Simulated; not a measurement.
Start from GaS in the beta-GaS type structure (space group P6_3/mmc, No. 194; a = 3.534 Å, c = 15.041 Å; layered, stacked along the Cartesian z axis).

Computed with PBEsol-D3(BJ) (PAW, no spin-orbit coupling).

Base values:

The lattice parameter a is 3.534 Å. The gap character comes out as indirect, Γ → M and the band gap is 1.29 eV.

It is then changed as follows: the layers are restacked (two layers a cell, second turned by 180° and shifted by a/√3 one way, start P6_3/mmc; a/√3 is a third of the long diagonal of a hexagonal layer's cell, and shifts in brackets are in units of the in-plane vectors) and relaxed.

Starting cell:

```xyz
8
Lattice="-1.7672 -3.0609 0.0000 -1.7672 3.0609 0.0000 0.0000 0.0000 -15.0413" Properties=species:S:1:pos:R:3 pbc="T T T"
S     -1.7672    -1.0203     0.0000
Ga    -1.7672     1.0203   -13.9495
Ga    -1.7672     1.0203   -11.5302
S     -1.7672    -1.0203   -10.4384
S     -1.7672    -1.0203    -7.5207
Ga     0.0000     0.0000    -6.4289
Ga     0.0000     0.0000    -4.0095
S     -1.7672    -1.0203    -2.9177
```

### Question
Estimate the effect on the lattice parameter a, gap character and band gap.

### Answer
The lattice parameter a shrinks by 0.0048 Å to 3.530 Å; the gap character (in this cell's own zone, which can be folded) becomes indirect, k = (0, 0.091, 0) in the run's primitive reciprocal basis → M (base: indirect, Γ → M); the band gap grows by 0.474 eV to 1.77 eV.

Whether these cells are dynamically stable was not tested.
